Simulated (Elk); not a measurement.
# Several settings converged on Rh (Fm-3m, 1 atom in the cell)

```
CELL_PARAMETERS angstrom
      0.00000     1.90950     1.90950
      1.90950     0.00000     1.90950
      1.90950     1.90950     0.00000
ATOMIC_POSITIONS crystal
  Rh 0.00000 0.00000 0.00000
```

Base method: PBE, all-electron FP-LAPW, Elk's shipped species files, LAPW+lo basis run with Elk.

Base settings: xctype = 20; rgkmax = 8; swidth = 0.00367493 Ha; ngridk = 15 15 15; gmaxvr = 14 1/bohr; nxoapwlo = 1; rmtscf = 0.92; maxscl = 100.

**The width of Gaussian smearing**

In this ladder: ngridk = 24 24 24; stype = 0.

Narrow widths need finer meshes than wide ones, so the last steps can hold mesh noise.

Only quantities that move along the ladder and can be compared are tabulated; pressure and forces are left out, as mesh noise rules them at narrow widths.

| swidth | total energy (no entropy term) less the last step's (meV/atom) |
|---|---|
| 0.0367493 Ha | 321.33 |
| 0.0183747 Ha | 90.64 |
| 0.0110248 Ha | 31.87 |
| 0.00734986 Ha | 13.54 |
| 0.00367493 Ha | 2.55 |
| 0.00183747 Ha | 0.00 |

Widest swidth that holds the total energy (no entropy term) within 5 meV/atom: not settled: the last two steps still differ by 2.6 meV/atom, over half the tolerance, so the ladder does not show it.

**The SCF threshold**

Moved along: epsengy.

The mesh stays at the base's, so the ladder's end is converged at best in this setting alone.

Only quantities that move along the ladder and can be compared are tabulated.

| epspot | free energy less the last step's (meV/atom) |
|---|---|
| 3.7e-05 Ha | -2.71 |
| 3.7e-06 Ha | 0.15 |
| 3.7e-07 Ha | 0.00 |
| 3.7e-08 Ha | 0.00 |
| 3.7e-09 Ha | 0.00 |

Coarsest epspot that holds the free energy within 1 meV/atom of the last step, with all finer ones: 3.7e-06 Ha; the step before is off by 2.7 meV/atom.

On the base run: the starting cell has typed, rounded lattice constants, without a prior relaxation at this level. Its lattice was rescaled by up to half a per cent. Spin polarisation is off. Values depend on the basis (sphere radii, cutoffs, local orbitals), which need not be converged.

Left out of this page: 2 runs of the series outside the window shown, repeating another row's setting, or not comparable; 5 runs of the series failed or unconverged.
